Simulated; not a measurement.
**How far PBE and r2SCAN part for RbCl, pressure −1 GPa**

The parent structure is RbCl in the rock salt structure (space group Fm-3m, No. 225; a = 6.698 Å).

(Cell as relaxed with PBE.)

Levels (PAW): PBE (420 eV, no spin-orbit coupling); r2SCAN (500 eV, scalar-relativistic without spin-orbit coupling).

Each level relaxes its own structure.

```csv
base,PBE,r2SCAN
volume per atom,37.56 Å³,36.16 Å³
lattice parameter a,6.698 Å,6.614 Å
band gap,4.84 eV,5.55 eV
```

Perturbation: a negative pressure, −1 GPa.

```csv
quantity,PBE,r2SCAN
shift of the gap caused by the change,-0.25 eV,…
electron mass,0.45 mₑ (at Γ),…
volume per atom,40.96 Å³,…
```

**Question.** What does r2SCAN give?

**Answer.** 
- shift of the gap caused by the change, r2SCAN: -0.22 eV
- electron mass, r2SCAN: 0.45 mₑ (at Γ)
- volume per atom, r2SCAN: 38.85 Å³

PBE's shift of the gap caused by the change lies 0.03 eV below r2SCAN's; PBE's volume per atom lies 2.11 Å³ above r2SCAN's (5.4 %); the two agree on the electron mass. Neither level is exact; r2SCAN is the comparison here, not a measurement.

Load acts through the strain it causes; cell and atoms are relaxed under it. Masses are band curvatures over ±0.01 Å⁻¹ around the edge. Whether these cells are dynamically stable was not tested.
